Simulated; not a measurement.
Defect: Mo vacancy in MoP (P-6m2), neutral cell. Calculation: PBE, PAW (plane waves to 420 eV).

Cell of 54 host sites held at the relaxed PBE lattice; a 2×2×2 k-point mesh shifted by half a step along c; Fermi-Dirac width 0.10 eV, spin-restricted; finite-size errors left in. Static, classical nuclei. Forms of the defect that were not tried may lie lower.

Barriers: single points on a 3×3×3 k-point mesh shifted by half a step along c at the bands' geometries (they differ from the bands' own by up to 0.15 eV, and are uncertain by about as much).

The step: one Mo atom jumps into the vacancy from a nearby Mo site. Atoms about the jump, Cartesian Å from the middle of the jump, before and after:

```json
[
 {"atom": "Mo1", "x0": "0.00", "y0": "0.00", "z0": "1.59", "x1": "0.00", "y1": "0.00", "z1": "-1.59"},
 {"atom": "P2", "x0": "0.00", "y0": "1.82", "z0": "0.00", "x1": "0.00", "y1": "1.82", "z1": "0.00"},
 {"atom": "P3", "x0": "-1.58", "y0": "-0.91", "z0": "0.00", "x1": "-1.58", "y1": "-0.91", "z1": "0.00"},
 {"atom": "P4", "x0": "1.58", "y0": "-0.91", "z0": "0.00", "x1": "1.58", "y1": "-0.91", "z1": "0.00"},
 {"atom": "Mo5", "x0": "-3.25", "y0": "-0.01", "z0": "-1.59", "x1": "-3.24", "y1": "0.00", "z1": "-1.59"},
 {"atom": "Mo6", "x0": "-3.24", "y0": "-0.01", "z0": "1.59", "x1": "-3.25", "y1": "-0.01", "z1": "1.59"},
 {"atom": "P7", "x0": "-3.23", "y0": "1.86", "z0": "-0.01", "x1": "-3.23", "y1": "1.86", "z1": "0.01"},
 {"atom": "Mo8", "x0": "-1.62", "y0": "2.82", "z0": "-1.59", "x1": "-1.62", "y1": "2.81", "z1": "-1.59"},
 {"atom": "Mo9", "x0": "-1.62", "y0": "2.81", "z0": "1.59", "x1": "-1.62", "y1": "2.82", "z1": "1.59"},
 {"atom": "P10", "x0": "-1.58", "y0": "-0.91", "z0": "-3.19", "x1": "-1.64", "y1": "-0.95", "z1": "-3.20"},
 {"atom": "P11", "x0": "-1.64", "y0": "-0.95", "z0": "3.20", "x1": "-1.58", "y1": "-0.91", "z1": "3.19"},
 {"atom": "Mo12", "x0": "-1.64", "y0": "-2.81", "z0": "-1.59", "x1": "-1.62", "y1": "-2.80", "z1": "-1.59"},
 {"atom": "Mo13", "x0": "-1.62", "y0": "-2.80", "z0": "1.59", "x1": "-1.64", "y1": "-2.81", "z1": "1.59"},
 {"atom": "P14", "x0": "0.00", "y0": "1.82", "z0": "-3.19", "x1": "0.00", "y1": "1.90", "z1": "-3.20"},
 {"atom": "P15", "x0": "0.00", "y0": "1.90", "z0": "3.20", "x1": "0.00", "y1": "1.82", "z1": "3.19"},
 {"atom": "P16", "x0": "0.00", "y0": "-3.73", "z0": "-0.01", "x1": "0.00", "y1": "-3.73", "z1": "0.01"}
]
```

Problem. Where do these atoms stand at the saddle point, and how high is it?

Solution. 
| atom | x | y | z |
|---|---|---|---|
| Mo1 | -1.01 | 0.05 | -0.01 |
| P2 | 0.21 | 1.95 | 0.00 |
| P3 | -2.74 | -1.58 | 0.00 |
| P4 | 1.33 | -0.83 | 0.00 |
| Mo5 | -3.32 | 0.06 | -1.62 |
| Mo6 | -3.32 | 0.06 | 1.61 |
| P7 | -3.18 | 1.90 | 0.00 |
| Mo8 | -1.53 | 2.78 | -1.58 |
| Mo9 | -1.53 | 2.78 | 1.57 |
| P10 | -1.52 | -0.87 | -3.13 |
| P11 | -1.52 | -0.87 | 3.12 |
| Mo12 | -1.57 | -2.85 | -1.61 |
| Mo13 | -1.57 | -2.85 | 1.60 |
| P14 | 0.08 | 1.84 | -3.19 |
| P15 | 0.08 | 1.84 | 3.18 |
| P16 | 0.08 | -3.73 | 0.00 |
It lies 6.04 eV above the start and 6.04 eV above the end. The saddle point's order was not checked, and it lies on a symmetry element of the cell, where a band can be held. Symmetry-equivalent saddle points exist between the same ends.
